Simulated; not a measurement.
Starting geometry of a relaxation of a model of amorphous Si14B14C14N28, as a machine-learned potential (CHGNet) left it. It is a model cell: composition and starting density were chosen by hand, and all elements were melted together.

```xyz
70
Lattice="9.4851 0.0000 0.0000 0.0000 9.4851 0.0000 0.0000 0.0000 9.4851" Properties=species:S:1:pos:R:3 pbc="T T T"
Si     5.7886     5.6241     0.8949
Si     2.5901     0.0707     5.0576
Si     4.4180     0.1324     9.2271
Si     8.7814     6.3030     1.8643
Si     1.6890     2.9696     3.9905
Si     6.3120     3.3665     5.2394
Si     8.4167     2.0151     2.9274
Si     6.3280     3.6543     7.7369
Si     5.1627     7.9038     6.8479
Si     7.6957     6.1644     6.4399
Si     4.2313     7.0550     4.4635
Si     4.2935     2.8843     0.5296
Si     3.1787     7.1241     1.3484
Si     3.4456     4.8730     8.5116
B      0.7456     7.6303     5.6863
B      0.8612     6.2491     7.5256
B      8.1011     6.1347     9.2632
B      8.4501     4.3670     3.9998
B      7.7481     8.8094     2.7202
B      6.6185     1.3840     1.4692
B      4.8809     3.9316     2.8854
B      3.0629     4.8113     2.6333
B      1.0062     5.7548     3.7188
B      4.8546     1.2422     6.5815
B      1.9689     9.2660     0.8540
B      1.9178     0.9658     8.1983
B      3.8065     2.4061     4.5370
B      0.7675     7.9003     2.8545
C      5.9067     7.6889     5.1393
C      8.0730     3.0464     0.2572
C      3.9691     6.4565     6.2809
C      1.1883     6.1833     8.9937
C      2.1723     2.4937     7.9922
C      4.0483     6.0583     2.7629
C      5.3194     1.3913     0.7213
C      1.7724     8.1741     1.7676
C      6.1649     7.3000     8.2699
C      1.2744     9.0146     6.2788
C      1.3040     7.2740     4.2393
C      2.6445     7.9293     4.3278
C      5.4909     7.1625     0.0130
C      1.6702     3.0328     6.8248
N      3.5058     5.5294     6.9604
N      4.9340     3.2973     4.1811
N      0.5342     2.0438     3.2334
N      5.3302     5.3169     2.5477
N      5.1613     4.3764     9.1172
N      7.4131     6.6481     8.0991
N      9.4735     6.5417     6.5266
N      9.0533     5.3909     3.3522
N      2.6342     0.3267     9.2906
N      3.7190     3.6053     2.0193
N      1.9147     4.6802     3.4427
N      2.4593     5.9528     0.0044
N      3.8943     1.2473     5.3856
N      8.7370     7.8988     2.5549
N      7.1008     7.2592     5.2550
N      6.8199     4.6385     6.3555
N      4.4087     7.9388     0.3547
N      7.4570     5.7089     0.9962
N      1.0580     0.1849     7.3377
N      7.3332     0.6271     2.6572
N      3.0049     3.2167     8.8088
N      1.3143     3.3327     5.7257
N      7.7673     3.3336     8.5885
N      4.7509     0.1055     7.4718
N      5.7871     2.3940     6.6303
N      0.0314     6.2207     0.2522
N      7.6637     3.2258     4.0759
N      7.7431     2.4949     1.3553
```

The numbers are results of PBE, scalar-relativistic without spin-orbit coupling (plane waves to 420 eV, PAW), not measurements. Sampling: the zone centre alone; Fermi-Dirac width 0.02 eV; no spin polarisation. The cell may change its volume and shape.

Bonds are counted up to Si-Si 2.60 Å, Si-B 2.28 Å, Si-C 2.19 Å, Si-N 2.12 Å, B-B 1.97 Å, B-C 1.87 Å, B-N 1.76 Å, C-C 1.78 Å, C-N 1.72 Å, N-N 1.70 Å. Two cations that share two anions don't count as bonded, nor two that share one unless they lie closer than Si-Si 2.38 Å, Si-B 2.09 Å, Si-C 2.00 Å, B-B 1.80 Å, B-C 1.71 Å, C-C 1.63 Å.

### Question
What does the relaxation do?

### Answer
The energy falls by 114 meV/atom in 48 steps, and the largest force component goes from 2.92 to 0.028 eV/Å. The calculation finished and met its thresholds. The volume changes by -3.9 %, to 819.9 Å³ (the energy change holds a step of up to some meV/atom where a fresh plane-wave basis is taken at the new cell). Stress components of up to 0.1 GPa stay. Mean coordination at one set of cut-offs (metal atoms count anions alone where O, N, F or Cl are present): Si 3.93 to 4.00, B 2.71 to 2.79, C 3.00 to 3.21, N 2.82 to 2.86. A later run seeded with moments lost them.

### Question
Which 6 atoms move most, and how (Å, apart from the cell's own change and a common shift)?

### Answer

| atom | dx | dy | dz |
|---|---|---|---|
| Si4 | 0.20 | -1.16 | -0.31 |
| C40 | 0.27 | -0.32 | 0.72 |
| Si2 | 0.19 | -0.20 | 0.76 |
| N43 | -0.69 | 0.35 | 0.01 |
| N56 | 0.39 | 0.48 | 0.33 |
| C30 | -0.07 | 0.47 | 0.44 |
